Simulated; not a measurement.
Starting geometry of a relaxation of a model of amorphous Cu20Sn10O30, as a machine-learned potential (CHGNet) left it. It is a model cell: composition and starting density were chosen by hand, and all elements were melted together.

```
CELL_PARAMETERS angstrom
      9.43968     0.00000     0.00000
      0.00000     9.43968     0.00000
      0.00000     0.00000     9.43968
ATOMIC_POSITIONS crystal
  Cu 0.15979 0.94664 0.15180
  Cu 0.96180 0.49717 0.33985
  Cu 0.65229 0.31698 0.32955
  Cu 0.12473 0.77050 0.40153
  Cu 0.22054 0.93220 0.85275
  Cu 0.16682 0.29166 0.47072
  Cu 0.64751 0.14379 0.07203
  Cu 0.82701 0.20259 0.53381
  Cu 0.35266 0.11496 0.37163
  Cu 0.12218 0.03483 0.61253
  Cu 0.03081 0.17882 0.22995
  Cu 0.98912 0.79973 0.64476
  Cu 0.92976 0.79830 0.20628
  Cu 0.90174 0.98955 0.01187
  Cu 0.57522 0.88999 0.05801
  Cu 0.35590 0.77983 0.25074
  Cu 0.34543 0.63348 0.50925
  Cu 0.97792 0.16463 0.83168
  Cu 0.35075 0.11648 0.08134
  Cu 0.97468 0.36161 0.04575
  Sn 0.65560 0.59485 0.16431
  Sn 0.94894 0.47327 0.68595
  Sn 0.29360 0.44561 0.20662
  Sn 0.67402 0.62031 0.54688
  Sn 0.62471 0.96227 0.39162
  Sn 0.66861 0.00243 0.74304
  Sn 0.66662 0.39376 0.88462
  Sn 0.08492 0.63731 0.95429
  Sn 0.46328 0.67036 0.86350
  Sn 0.29195 0.31046 0.81936
  O  0.86566 0.98110 0.81743
  O  0.64785 0.81143 0.22918
  O  0.62128 0.17768 0.87510
  O  0.67817 0.12962 0.26722
  O  0.53561 0.88086 0.85793
  O  0.99062 0.30578 0.55354
  O  0.41306 0.93184 0.40015
  O  0.34934 0.92362 0.10365
  O  0.94426 0.66895 0.78488
  O  0.97090 0.99388 0.19563
  O  0.45958 0.45100 0.84233
  O  0.03306 0.91516 0.49145
  O  0.14688 0.46947 0.79040
  O  0.48292 0.65730 0.64313
  O  0.66506 0.61812 0.93882
  O  0.72074 0.45154 0.67691
  O  0.42724 0.60387 0.11827
  O  0.89041 0.59360 0.50272
  O  0.07266 0.37616 0.21679
  O  0.33643 0.31209 0.37094
  O  0.87312 0.61252 0.18510
  O  0.69796 0.84053 0.56117
  O  0.88570 0.35006 0.87025
  O  0.30478 0.30266 0.03970
  O  0.24108 0.61768 0.34418
  O  0.26037 0.73921 0.86644
  O  0.17740 0.11385 0.78718
  O  0.65055 0.11635 0.56090
  O  0.61485 0.51403 0.36732
  O  0.65728 0.38316 0.10231
```

Level of theory: PBE, scalar-relativistic without spin-orbit coupling (plane waves to 420 eV, PAW). Sampling: the zone centre alone; Fermi-Dirac width 0.02 eV; no spin polarisation. One k-point is coarse where levels lie close to the Fermi energy, as here: forces can move by some tenths of an eV/Å on a denser mesh. The cell may change its volume, not its shape.

Bonds are counted up to Cu-Cu 2.90 Å, Cu-Sn 2.98 Å, Cu-O 2.42 Å, Sn-Sn 3.06 Å, Sn-O 2.64 Å, O-O 1.58 Å. Two cations that share two anions don't count as bonded, nor two that share one unless they lie closer than Cu-Cu 2.82 Å, Cu-Sn 2.90 Å, Sn-Sn 2.97 Å.

**Question.** What does the relaxation do?

**Answer.** The energy falls by 13 meV/atom in 19 steps, and the largest force component goes from 0.48 to 0.014 eV/Å. Self-consistency was reached. The volume changes by +1.2 %, to 851.7 Å³ (the energy change holds a step of up to some meV/atom where a fresh plane-wave basis is taken at the new cell). Stress components of up to 1.2 GPa stay. Mean coordination at one set of cut-offs (metal atoms count anions alone where O, N, F or Cl are present): Cu 2.35 to 2.40, Sn 5.10 to 5.00, O 3.27 to 3.27.

**Question.** Which 6 atoms move most, and how (Å, apart from the cell's own change and a common shift)?

**Answer.** 
```
atom     dx     dy     dz
----  -----  -----  -----
O55   -0.45  -0.35   0.21
O47   -0.12  -0.04   0.43
Sn29   0.06   0.12  -0.41
O44    0.08   0.08  -0.34
Sn28   0.30  -0.08   0.00
O48    0.23   0.13   0.13
```
